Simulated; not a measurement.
The parent structure is CdSe in the wurtzite structure (space group P6_3mc, No. 186; a = 4.302 Å, c = 7.021 Å). Axes: x lies along a and z along c of the hexagonal cell.

Level of theory: PBEsol (PAW, spin-orbit coupling left out), earlier PAW set.

Strains are applied to the cell and any free atomic positions relax.

One change was made to it. Results:

```csv
quantity,base,after
"valence-band top at Γ (three highest levels, from the VBM)","0.00, 0.00, -0.05 eV","0.00, 0.00, -0.06 eV"
energy relative to the base (free energy F),0 meV/atom,0.0 meV/atom
gap character,direct at Γ,direct at Γ
```

Task: What was done to the base?
A) isotropic strain −2.84 %
B) isotropic strain −4.45 %
C) strain tensor (xx, yy, zz, yz, xz, xy) = (+1.32, −0.71, +0.32, −0.17, +1.52, −2.05) %
D) tensor shear ε_xz = −0.31 %
E) tensor shear ε_xy = −2.92 %

Result: D, tensor shear ε_xz = −0.31 %. For comparison, the valence-band top at Γ in the other runs: isotropic strain −4.45 % gives 0.00, 0.00, -0.08 eV; tensor shear ε_xy = −2.92 % gives 0.00, -0.15, -0.21 eV; isotropic strain −2.84 % gives 0.00, 0.00, -0.07 eV; strain tensor (xx, yy, zz, yz, xz, xy) = (+1.32, −0.71, +0.32, −0.17, +1.52, −2.05) % gives 0.00, -0.10, -0.22 eV.

Stability against distortions was not tested. Labels are those of the standard path for the cell's own space group.
